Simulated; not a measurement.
The reference is BeS in the zinc blende structure (space group F-43m, No. 216).

```yaml
crystal:
  lattice:
    - [0.00000, 2.43806, 2.43806]
    - [2.43806, 0.00000, 2.43806]
    - [2.43806, 2.43806, 0.00000]
  atoms:
    - { symbol: Be, position: [0.00000, 0.00000, 0.00000] }
    - { symbol: S, position: [0.25000, 0.25000, 0.25000] }
```

Cartesian axes are those of the cell as printed.

The values are results of PBE, PAW, 420 eV (no SOC), not measurements.

Before the change:

| Quantity | Result |
|---|---|
| Shortest interatomic distance | 2.111 Å |
| Valence-band top at Γ | 0.00, 0.00, 0.00 eV |
| Smallest direct gap | 5.61 eV |
| Valley order | X along ⟨100⟩ 3.15 eV |

Modification: the cell is compressed by 0.50 % along z with no lateral relaxation; the atoms relax in the strained cell.

### Question
Predict the new shortest interatomic distance.

### Answer
The shortest interatomic distance shrinks by 0.0035 Å to 2.108 Å.

### Question
Predict the new valence-band top at Γ.

### Answer
The valence-band top at Γ (three highest levels, from the VBM) becomes 0.00, -0.03, -0.03 eV (base: 0.00, 0.00, 0.00 eV).

### Question
How does this affect the smallest direct gap?

### Answer
The smallest direct gap hardly moves (5.61 eV against 5.62 eV).

### Question
Predict the new stress.

### Answer
The stress (xx, yy, zz, yz, xz, xy; compression positive) amounts to (0.31, 0.31, 0.79, 0.00, 0.00, 0.00) GPa.

### Question
What happens to the valley order?

### Answer
The valley order (the lowest conduction-band minima on the path, energy above the VBM, named in the base's zone) goes from X along ⟨100⟩ 3.15 eV to X along [001] 3.09 eV; X along [100] 3.13 eV.

Stability against distortions was not tested.
